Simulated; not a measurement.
Starting geometry of a relaxation of a model of amorphous Al₂₈O₄₅Y₂, as a machine-learned potential (CHGNet) left it. It is a model cell: composition and starting density were chosen by hand, and all elements were melted together.

```xyz
75
Lattice="9.4289 0.0000 0.0000 0.0000 9.4289 0.0000 0.0000 0.0000 9.4289" Properties=species:S:1:pos:R:3 pbc="T T T"
Al     2.0814     8.2630     3.5038
Al     7.3366     4.0037     9.0374
Al     3.0407     1.1534     8.4553
Al     7.1318     3.4500     6.3553
Al     3.1342     6.3447     5.8385
Al     6.5492     7.2502     1.0225
Al     9.0757     5.9025     1.1115
Al     2.1799     3.1895     5.5091
Al     5.3099     9.1433     2.9198
Al     2.1645     5.8034     9.3348
Al     8.7768     8.7305     2.8214
Al     2.4684     3.7381     1.5871
Al     7.1395     1.8078     3.9017
Al     4.0234     7.4533     8.4168
Al     5.1300     2.0139     1.2482
Al     0.6431     3.1774     8.5492
Al     6.1125     0.1987     8.8856
Al     0.1947     3.9742     2.9729
Al     6.9209     4.2551     2.2509
Al     4.6561     3.6270     4.1041
Al     7.3256     5.8710     4.3794
Al     2.3004     1.2978     2.5110
Al     0.7071     8.2151     5.7488
Al     3.5191     0.7908     5.2605
Al     8.0129     0.9390     7.1565
Al     4.0262     6.2305     2.5112
Al     5.8348     8.3678     5.8824
Al     0.3680     5.0212     5.9247
O      8.0626     4.8789     5.6901
O      9.0320     4.2159     0.1609
O      1.3293     1.5684     8.8292
O      0.9652     4.1001     4.5401
O      6.3206     3.2496     0.8557
O      6.9907     7.3681     5.1037
O      3.0804     1.8550     6.6915
O      3.4489     4.5484     5.5077
O      8.1837     2.7472     7.7939
O      8.3977     5.4590     2.9441
O      6.3849     0.1021     7.0709
O      3.4048     9.2966     2.8007
O      8.2866     7.7252     1.4194
O      9.3282     9.1470     6.9414
O      0.9778     9.3720     2.2019
O      3.7751     4.4326     2.6229
O      2.8876     8.8348     8.5777
O      7.1096     5.5689     0.8007
O      5.9591     4.9426     3.6406
O      2.3361     4.0050     9.2360
O      3.0686     6.8083     3.9462
O      8.0583     3.0310     2.9876
O      3.0061     2.1750     4.2099
O      7.8915     0.4528     8.9921
O      6.3144     4.4739     7.6996
O      5.5272     2.2775     3.1124
O      7.8206     1.8873     5.5416
O      0.6582     6.7108     9.2249
O      5.4922     7.3621     2.4705
O      7.3280     0.1687     3.2700
O      3.3670     2.1128     1.3110
O      0.2719     7.8797     4.0589
O      5.0543     0.0627     4.7219
O      5.6736     0.3308     1.2563
O      3.2137     5.9309     7.8082
O      2.1789     9.0686     5.1768
O      5.5072     3.1181     5.6474
O      4.4063     7.4969     6.4964
O      5.7021     7.8109     8.9915
O      3.4981     6.5809     0.8129
O      1.2362     5.1953     1.8667
O      1.2718     6.5460     6.1081
O      1.2045     2.6746     2.3035
O      4.7996     1.6510     8.7191
O      1.1467     3.7834     6.9388
Y      4.2938     3.8155     7.5549
Y      0.4292     8.9513     9.2128
```

The numbers are results of PBE, scalar-relativistic without spin-orbit coupling (plane waves to 420 eV, PAW), not measurements. Sampling: the zone centre alone; Fermi-Dirac width 0.02 eV; no spin polarisation. The cell is held.

Neighbours within Al-Al 2.66 Å, Al-O 2.30 Å, Al-Y 3.20 Å, O-O 1.58 Å, O-Y 2.82 Å, Y-Y 3.74 Å count as bonded. Two cations that share two anions don't count as bonded, nor two that share one unless they lie closer than Al-Al 2.59 Å, Al-Y 3.11 Å, Y-Y 3.64 Å.

Task: What does the relaxation do?

Result: The energy falls by 1 meV/atom in 7 steps, and the largest force component goes from 0.36 to 0.010 eV/Å. The calculation finished and met its thresholds. Stress components of up to 2.5 GPa stay. Mean coordination at one set of cut-offs (metal atoms count anions alone where O, N, F or Cl are present): Al 4.71 to 4.68, O 3.24 to 3.22, Y 7.00 to 7.00.

Task: Which 12 atoms move most, and how (Å, apart from the cell's own change and a common shift)?

Result: 
| atom | dx | dy | dz |
|---|---|---|---|
| O51 | -0.10 | -0.06 | -0.01 |
| O45 | 0.03 | -0.02 | -0.07 |
| Al20 | 0.04 | 0.06 | 0.01 |
| Y74 | 0.05 | -0.01 | -0.04 |
| Al26 | -0.04 | 0.03 | -0.03 |
| O34 | 0.05 | 0.02 | 0.01 |
| O59 | 0.01 | 0.02 | 0.05 |
| O47 | 0.05 | 0.01 | 0.03 |
| O65 | 0.04 | 0.04 | 0.01 |
| O33 | -0.02 | 0.04 | 0.03 |
| Al3 | 0.01 | -0.03 | -0.04 |
| Al16 | 0.04 | -0.01 | 0.03 |
